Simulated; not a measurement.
# Thickness series in HfO2

Consider HfO$_{2}$ in the fluorite structure (space group Fm-3m, No. 225).

```
HfO2
1.0
    0.00000     2.54906     2.54906
    2.54906     0.00000     2.54906
    2.54906     2.54906     0.00000
Hf O
1 2
Direct
  0.00000   0.00000   0.00000
  0.25000   0.25000   0.25000
  0.75000   0.75000   0.75000
```

Cartesian axes are those of the cell as printed.

Free-standing slabs (3 atom(s) a layer) normal to [111] with 15 Å of vacuum; in-plane cell held at bulk.

Computed with DFT with PBE, PAW potentials and a 420 eV plane-wave cutoff, scalar-relativistic without spin-orbit coupling, earlier PAW set.

```tsv
case	change of the spacing d23 from its bulk value of 0.736 Å	band gap	gap character
base	–	3.75 eV	–
1 layer	–	3.55 eV	indirect, K–Γ (40 % along) → K
2 layers	+1.1 %	4.38 eV	indirect, k = (0, 0.364, 0) in the run's primitive reciprocal basis → Γ
3 layers	-0.4 %	4.12 eV	direct at M
4 layers	0.0 %	4.02 eV	direct at M
5 layers	0.0 %	3.94 eV	direct at M
6 layers	-0.1 %	3.89 eV	direct at M
```

Spin-orbit coupling, missing from the scalar runs, can matter with Hf. Stability against distortions was not tested. This is not the structure that HfO2 has at room temperature and ambient pressure. k-point labels follow each cell's own Brillouin zone.
